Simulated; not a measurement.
Starting geometry of a relaxation of a model of amorphous Si36Ge12, as a machine-learned potential (CHGNet) left it. It is a model cell: composition and starting density were chosen by hand, and all elements were melted together.

```
CELL_PARAMETERS angstrom
     10.21836     0.00000     0.00000
      0.00000    10.21836     0.00000
      0.00000     0.00000    10.21836
ATOMIC_POSITIONS crystal
  Si 0.04517 0.31319 0.84010
  Si 0.48178 0.93958 0.94469
  Si 0.42901 0.31721 0.10024
  Si 0.86483 0.46518 0.34777
  Si 0.58879 0.65710 0.20208
  Si 0.86826 0.69521 0.73091
  Si 0.08946 0.76333 0.70551
  Si 0.38311 0.11629 0.82839
  Si 0.97326 0.76304 0.35458
  Si 0.43059 0.33776 0.87190
  Si 0.07809 0.98590 0.64646
  Si 0.40340 0.18615 0.45331
  Si 0.91013 0.50179 0.12620
  Si 0.74821 0.66204 0.38365
  Si 0.92914 0.98031 0.24312
  Si 0.24698 0.66265 0.85283
  Si 0.98832 0.86469 0.05160
  Si 0.44461 0.76415 0.80031
  Si 0.20052 0.46987 0.54411
  Si 0.40707 0.50946 0.21745
  Si 0.72829 0.79079 0.57142
  Si 0.99035 0.29764 0.06319
  Si 0.83127 0.32215 0.73403
  Si 0.14807 0.69072 0.49744
  Si 0.23599 0.44440 0.77893
  Si 0.43098 0.82865 0.14704
  Si 0.72659 0.11580 0.71246
  Si 0.70473 0.99240 0.91120
  Si 0.50689 0.08146 0.63410
  Si 0.39569 0.42029 0.43552
  Si 0.63609 0.25080 0.17945
  Si 0.72296 0.59343 0.02201
  Si 0.27267 0.66146 0.09104
  Si 0.80854 0.78875 0.92932
  Si 0.05662 0.67568 0.16016
  Si 0.50318 0.85083 0.59900
  Ge 0.02684 0.32944 0.45886
  Ge 0.71358 0.29440 0.39841
  Ge 0.85545 0.99678 0.55807
  Ge 0.80852 0.13861 0.06798
  Ge 0.13975 0.09424 0.84502
  Ge 0.60525 0.48227 0.54330
  Ge 0.70364 0.02676 0.31188
  Ge 0.33760 0.82624 0.42173
  Ge 0.20993 0.04863 0.45831
  Ge 0.65219 0.44126 0.83947
  Ge 0.07925 0.16910 0.26127
  Ge 0.44282 0.10714 0.23008
```

These are PBE, scalar-relativistic without spin-orbit coupling (plane waves to 420 eV, PAW) values and carry that method's errors. Sampling: one k-point at (1/4, 1/4, 1/4); Fermi-Dirac width 0.05 eV; no spin polarisation. The cell is held.

Bonds are counted up to Si-Si 2.72 Å, Si-Ge 2.80 Å, Ge-Ge 2.85 Å.

**Question.** What does the relaxation do?

**Answer.** The energy falls by 60 meV/atom in 20 steps, and the largest force component goes from 0.83 to 0.028 eV/Å. The calculation finished and met its thresholds. Stress components of up to 3.0 GPa stay. Mean coordination at one set of cut-offs (metal atoms count anions alone where O, N, F or Cl are present): Si 3.92 to 3.97, Ge 3.08 to 3.92. A later run seeded with moments lost them.

**Question.** Which 6 atoms move most, and how (Å, apart from the cell's own change and a common shift)?

**Answer.** 
| atom | dx | dy | dz |
|---|---|---|---|
| Ge48 | 0.98 | -0.67 | 0.64 |
| Si21 | -0.58 | -1.06 | -0.09 |
| Ge43 | 0.70 | 0.53 | 0.61 |
| Si6 | -0.18 | 0.68 | -0.40 |
| Si17 | 0.26 | 0.37 | -0.45 |
| Si3 | -0.58 | 0.01 | 0.03 |
